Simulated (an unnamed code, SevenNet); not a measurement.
For MoPt2 (Immm, No. 71), the machine-learned potential SevenNet-l3i5 (trained on PBE and PBE+U data) gives:

```
Property                     Value
------------------  --------------
volume per atom      15.47 Å³/atom
formation enthalpy  -0.392 eV/atom
```

Problem. What does r²SCAN (plane waves, PAW; the unnamed code) give for the same quantities?

Solution. 
- equilibrium volume per atom: 15.11 Å³/atom (falls by 2.3 %)
- formation enthalpy: -0.388 eV/atom (moves by +0.004 eV/atom)

Changes are worked out from the printed values.

Unless a cell is named, each level is at its own relaxed cell (SevenNet-l3i5 15.47, r²SCAN 15.11 Å³/atom).

Levels without +SOC leave out spin–orbit coupling, which shifts energies and cells of such heavy elements.

Caveats: the relaxation could not lower the start's symmetry, so the cell can be a saddle point above a distorted one (SevenNet-l3i5, r²SCAN). The unnamed code's density-functional and Hartree–Fock values are scalar-relativistic unless marked +SOC, with PAW data made under PBE.
